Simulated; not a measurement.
The parent structure is Sb in the diamond structure (space group Fd-3m, No. 227; a = 6.871 Å; a hypothetical phase, not in the database extracts checked; relaxed with 0.1 eV smearing). Axes: x, y, z lie along the cube axes.

Level of theory: Kohn–Sham DFT with the PBEsol functional, run with PAW and 420 eV plane waves, no spin-orbit coupling.

A first run, uniaxial strain ε_zz = +1.14 %, gives secant values C11 ≈ 28 GPa and C12 ≈ 38 GPa from its stress. A second run applies isotropic strain −1.40 %.

What does linear elasticity predict for the bulk modulus −ΔP/(ΔV/V₀) in the second run, and what does the run give?

Linear elasticity: (C11 + 2 C12)/3 = 35 GPa. The run gives 39 GPa; any difference comes from nonlinear terms at these strains and numerical noise.

C11 below C12 breaks the Born stability criterion for cubic crystals: at this level, these values make the phase unstable against a tetragonal shear, and only its symmetry holds it cubic. Stability against other distortions was not tested.
